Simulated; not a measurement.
# A computed series for ZrSiO4: pressure series

The reference is ZrSiO4 (space group I4_1/amd, No. 141).

Space group I4₁/amd, origin choice 1 (No. 141); a = 6.623 Å, b = 6.623 Å, c = 5.989 Å, α = 90.00°, β = 90.00°, γ = 90.00°

```json
[
 {"atom": "O", "site": "16h", "symmetry": ".m.", "x": "0.3160", "y": "0.0000", "z": "0.0709"},
 {"atom": "Si", "site": "4b", "symmetry": "-4m2", "x": "0.0000", "y": "0.0000", "z": "0.5000"},
 {"atom": "Zr", "site": "4a", "symmetry": "-4m2", "x": "0.0000", "y": "0.0000", "z": "0.0000"}
]
```
(The calculation used a cell of 12 atoms; values per cell refer to that cell.)

Cell and atoms are relaxed at each pressure.

The values are results of r2SCAN (plane waves to 500 eV, PAW, no spin-orbit coupling), earlier PAW set, not measurements.

Candidates:
(a) pressure −1 GPa
(b) pressure 7 GPa
(c) pressure 3 GPa

For the base:

| Property | Value |
|---|---|
| Smallest direct gap | 5.46 eV |

Problem. Order them by smallest direct gap, lowest first.

Solution. (a) pressure −1 GPa (5.43 eV), (c) pressure 3 GPa (5.56 eV), (b) pressure 7 GPa (5.69 eV)

Load acts through the strain it causes; cell and atoms are relaxed under it. No phonon test of stability was made. Competing high-pressure phases were not computed.

The program is a quantum-chemistry and plane-wave code.
